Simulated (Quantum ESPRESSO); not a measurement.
Troubleshooting Quantum ESPRESSO: a failed run on Mo₂RuSe₄ (P1, 14 atoms in the cell). The aim is a self-consistent single point with DFT, PBEsol, plane waves, GBRV 1.5 ultrasoft (PBESOL) pseudopotentials.

Cell that was meant: a = 6.7331 Å, b = 6.7484 Å, c = 6.7594 Å, α = 92.99°, β = 93.00°, γ = 93.72°.

Part of the input:

```fortran
  occupations = 'smearing',
  smearing = 'fd',
  degauss = 0.00147,
  conv_thr = 1.0d-10,
/
&electrons
/
ATOMIC_SPECIES
Mo    95.9500  mo_pbesol_v1.uspp.F.UPF
Ru   101.0700  ru_pbesol_v1.2.uspp.F.UPF
```

Output, abridged:

```
     This program is part of the open-source Quantum ESPRESSO suite
     for quantum simulation of materials; please cite

 %%%%%%%%%%%%%%%%%%%%%%%%%%%%%%%%%%%%%%%%%%%%%%%%%%%%%%%%%%%%%%%%%%%%%%%%%%%%%%
     Error in routine  read_namelists (1):
      bad line in namelist &system: "  conv_thr = 1.0d-10," (error could be in the previous line)
 %%%%%%%%%%%%%%%%%%%%%%%%%%%%%%%%%%%%%%%%%%%%%%%%%%%%%%%%%%%%%%%%%%%%%%%%%%%%%%

     stopping ...
```

**Question.** Read the log: what does the program object to, and what is the fix?

**Answer.** The fault is a keyword in the wrong namelist. Each namelist knows its own keys alone. To fix it, move `conv_thr` from `&system` to `&electrons`. The program stopped before any SCF iteration.

An input that runs soundly differs in these lines (not the only fix; some lines may just follow from the change or write a value another way):
```diff
   degauss = 0.00147,
-  conv_thr = 1.0d-10,
 /
 &electrons
+  conv_thr = 1.0d-10,
 /
```

With that input, the run converged in 23 iterations: free energy E − TS -17589.9550 eV; top of the valence band (on the code's own zero) 9.63 eV; gap on the k-point mesh 0.47 eV; pressure -5.46 GPa; largest force (vector length) 0.545 eV/Å (DFT, PBEsol, plane waves, GBRV 1.5 ultrasoft (PBESOL) pseudopotentials).

On the sound input: the starting cell comes from a database of computed structures (which also holds hypothetical and non-ambient phases and stackings), without a prior relaxation at this level. Its lattice was rescaled by a random factor within 2.5 % of one. With a pressure of about -5 GPa the cell is away from its equilibrium volume at this level.
